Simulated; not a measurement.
A periodic model of amorphous Zn$_{12}$As$_{12}$Se$_{36}$: The frame is taken from the quench, at a set temperature of 300 K (mean kinetic temperature of the stretch 312 K), run with the CHGNet potential and a short-range wall. The volume is set by the preparation, not predicted. It is a model cell: composition and starting density were chosen by hand, and all elements were melted together. Levels lie close to the Fermi energy in this frame, and no moments were tried. The stretch lasted under a few ps.

```yaml
crystal:
  lattice:
    - [11.85976, 0.00000, 0.00000]
    - [0.00000, 11.85976, 0.00000]
    - [0.00000, 0.00000, 11.85976]
  atoms:
    - { symbol: Zn, position: [0.99699, 0.56949, 0.22409] }
    - { symbol: Zn, position: [0.39846, 0.29750, 0.88716] }
    - { symbol: Zn, position: [0.85154, 0.18341, 0.58975] }
    - { symbol: Zn, position: [0.08144, 0.27018, 0.75166] }
    - { symbol: Zn, position: [0.27108, 0.26902, 0.60077] }
    - { symbol: Zn, position: [0.90018, 0.74124, 0.72408] }
    - { symbol: Zn, position: [0.81796, 0.84086, 0.19203] }
    - { symbol: Zn, position: [0.88703, 0.04515, 0.89098] }
    - { symbol: Zn, position: [0.72706, 0.28788, 0.86699] }
    - { symbol: Zn, position: [0.06138, 0.05777, 0.42714] }
    - { symbol: Zn, position: [0.34212, 0.86552, 0.55623] }
    - { symbol: Zn, position: [0.63636, 0.13975, 0.23129] }
    - { symbol: As, position: [0.90563, 0.54449, 0.51793] }
    - { symbol: As, position: [0.01444, 0.24345, 0.06478] }
    - { symbol: As, position: [0.33048, 0.02850, 0.30284] }
    - { symbol: As, position: [0.31878, 0.41696, 0.26640] }
    - { symbol: As, position: [0.60438, 0.30933, 0.44962] }
    - { symbol: As, position: [0.47339, 0.04133, 0.74586] }
    - { symbol: As, position: [0.53586, 0.66479, 0.61723] }
    - { symbol: As, position: [0.03873, 0.71426, 0.92849] }
    - { symbol: As, position: [0.51998, 0.85751, 0.17641] }
    - { symbol: As, position: [0.80280, 0.39794, 0.16803] }
    - { symbol: As, position: [0.55949, 0.42257, 0.11128] }
    - { symbol: As, position: [0.24063, 0.72184, 0.12473] }
    - { symbol: Se, position: [0.37185, 0.72133, 0.70688] }
    - { symbol: Se, position: [0.88001, 0.10894, 0.10253] }
    - { symbol: Se, position: [0.44020, 0.56000, 0.28073] }
    - { symbol: Se, position: [0.39517, 0.77402, 0.98372] }
    - { symbol: Se, position: [0.14779, 0.55993, 0.06431] }
    - { symbol: Se, position: [0.14676, 0.06824, 0.24701] }
    - { symbol: Se, position: [0.95437, 0.53417, 0.70830] }
    - { symbol: Se, position: [0.63238, 0.84091, 0.34965] }
    - { symbol: Se, position: [0.24754, 0.38255, 0.76740] }
    - { symbol: Se, position: [0.45975, 0.25971, 0.17056] }
    - { symbol: Se, position: [0.09578, 0.87997, 0.54461] }
    - { symbol: Se, position: [0.04439, 0.90014, 0.74378] }
    - { symbol: Se, position: [0.42979, 0.10142, 0.94029] }
    - { symbol: Se, position: [0.76121, 0.11585, 0.75254] }
    - { symbol: Se, position: [0.06905, 0.55419, 0.41446] }
    - { symbol: Se, position: [0.68198, 0.98518, 0.10082] }
    - { symbol: Se, position: [0.07912, 0.12877, 0.89965] }
    - { symbol: Se, position: [0.67130, 0.70007, 0.78568] }
    - { symbol: Se, position: [0.86806, 0.82224, 0.98045] }
    - { symbol: Se, position: [0.36874, 0.29674, 0.42242] }
    - { symbol: Se, position: [0.56583, 0.42338, 0.89499] }
    - { symbol: Se, position: [0.87592, 0.74856, 0.49059] }
    - { symbol: Se, position: [0.49426, 0.22951, 0.68396] }
    - { symbol: Se, position: [0.78211, 0.21050, 0.40011] }
    - { symbol: Se, position: [0.63768, 0.42041, 0.60009] }
    - { symbol: Se, position: [0.97091, 0.34524, 0.26518] }
    - { symbol: Se, position: [0.29231, 0.03059, 0.64686] }
    - { symbol: Se, position: [0.86313, 0.92085, 0.37928] }
    - { symbol: Se, position: [0.29290, 0.84460, 0.36179] }
    - { symbol: Se, position: [0.80632, 0.62954, 0.18875] }
    - { symbol: Se, position: [0.86755, 0.39066, 0.97084] }
    - { symbol: Se, position: [0.11531, 0.85109, 0.06090] }
    - { symbol: Se, position: [0.56166, 0.03375, 0.39990] }
    - { symbol: Se, position: [0.65857, 0.82469, 0.64055] }
    - { symbol: Se, position: [0.56335, 0.68697, 0.09134] }
    - { symbol: Se, position: [0.05409, 0.22055, 0.54805] }
```

Method: PBE-D3(BJ), scalar-relativistic without spin-orbit coupling, PAW (unnamed code default set, large-core Se) (plane waves to 420 eV). Sampling: one k-point at (1/4, 1/4, 1/4); Fermi-Dirac width 0.05 eV; no spin polarisation. One k-point is coarse where levels lie close to the Fermi energy, as here: forces can move by some tenths of an eV/Å on a denser mesh.

Problem. What static pressure (without the ions' kinetic part) does the frame have on this sampling and cutoff?

Solution. 0.02 GPa

Problem. Which atoms bear the largest forces, and how large is the r.m.s. force component?

Solution. As24 (2.73 eV/Å along [0.89, -0.05, 0.46]), Se58 (1.92 eV/Å along [0.08, 0.87, -0.49]), Se39 (1.59 eV/Å along [0.98, 0.04, -0.19]), Se56 (1.53 eV/Å along [-0.57, 0.64, -0.52]), Se29 (1.42 eV/Å along [-0.69, -0.71, -0.16]), Se59 (1.40 eV/Å along [-0.15, 0.20, -0.97]), Se32 (1.33 eV/Å along [-0.63, 0.35, 0.69]), As13 (1.29 eV/Å along [-0.74, -0.63, -0.24]). The r.m.s. component is 0.57 eV/Å.
